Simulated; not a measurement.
Consider the following.

```
Nb
1.0
   -1.57612     1.57612     1.57612
    1.57612    -1.57612     1.57612
    1.57612     1.57612    -1.57612
Nb
1
Direct
  0.00000   0.00000   0.00000
```

No spin polarisation.

Calculations: PBEsol/PAW, without spin-orbit coupling, earlier PAW set. Γ-centred 26×26×26 mesh, Fermi–Dirac width 0.1 eV.

Q: What is the computed pressure?

A: 25.0 GPa.

Q: Predict the band gap.

A: Zero.

Q: Predict the space group.

A: Im-3m (No. 229).

The cells carry an imposed strain or load. Stability against distortions was not tested. The final runs are not spin-polarised. The cell was made from Nb in the bcc (W type) structure (space group Im-3m, No. 229) by this change: isotropic strain −3.69 %.
